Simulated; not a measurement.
Base system: NaCl in the rock salt structure (space group Fm-3m, No. 225).

```
NaCl
1.0
    0.00000     2.84777     2.84777
    2.84777     0.00000     2.84777
    2.84777     2.84777     0.00000
Na Cl
1 1
Cartesian
  0.00000   0.00000   0.00000
  2.84777   2.84777   2.84777
```

Cartesian axes are those of the cell as printed.

Method: PBE, no spin-orbit coupling.

Before the change:

The valence-band top at Γ comes out as 0.00, 0.00, 0.00 eV.

Perturbation: tensile biaxial strain of 1.00 % in the plane normal to [001], as in epitaxy on a mismatched substrate; the out-of-plane cell vector and the atoms relax.

Task: Predict the new valence-band top at Γ and out-of-plane strain.

Result: The valence-band top at Γ (three highest levels, from the VBM) becomes 0.00, 0.00, -0.01 eV (base: 0.00, 0.00, 0.00 eV); the out-of-plane strain comes out as -0.50 %.

The levels and masses belong to the bands next to the band gap. Stability against distortions was not tested.
